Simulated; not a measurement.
ZrAl3 (I4/mmm, No. 139), treated with r²SCAN+rVV10 (plane waves, PAW).

Run with plane-wave cutoff 560 eV, 20×20×20 k mesh, Fermi–Dirac smearing 0.05 eV, scalar-relativistic PAW data made under PBE.

The cell is scaled about its equilibrium volume:

Shape and atoms are relaxed at each volume.

```tsv
V (Å³/atom)	P (GPa)	c (Å)	a (Å)
16.460	4.94	16.941	3.943
16.803	2.35	17.068	3.969
17.146	0.01	17.194	3.994
17.489	-2.12	17.315	4.020
17.832	-4.04	17.438	4.045
```

Note: the bulk modulus comes from volumes at which shape and atoms were relaxed.
